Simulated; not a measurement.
For W (Fm-3m, No. 225, 1 atoms in the cell; start COD 1534935; another form than the element's usual one), LDA (PAW) gives:

| Property | Value |
|---|---|
| equilibrium lattice constant a | 3.973 Å |
| bulk modulus B0 | 311 GPa |
| cohesive energy | 9.69 eV/atom |

### Question
What does r²SCAN (plane waves, PAW) give for the same quantities?

### Answer

- lattice constant a: 4.018 Å (rises by 1.1 %)
- bulk modulus: 298 GPa (shrinks by 4.2 %)
- cohesive energy: 7.41 eV/atom (drops by 2.28 eV/atom)

Changes are worked out from the printed values. The free W atom behind the cohesive energy was set up with a moment of 4 μB in LDA and 6 μB in r²SCAN, so the drop compares different atomic spin states as well as functionals.

Unless a cell is named, each level is at its own relaxed cell (LDA 15.68, r²SCAN 16.22 Å³/atom).

Levels without +SOC leave out spin–orbit coupling, which shifts energies and cells of such heavy elements.

Caveats: the bulk modulus is −V dP/dV from two relaxed cells at ±2 % in volume (LDA, r²SCAN); the relaxation could not lower the start's symmetry, so the cell can be a saddle point above a distorted one (LDA, r²SCAN). The program's density-functional and Hartree–Fock values are scalar-relativistic unless marked +SOC, with PAW data made under PBE.
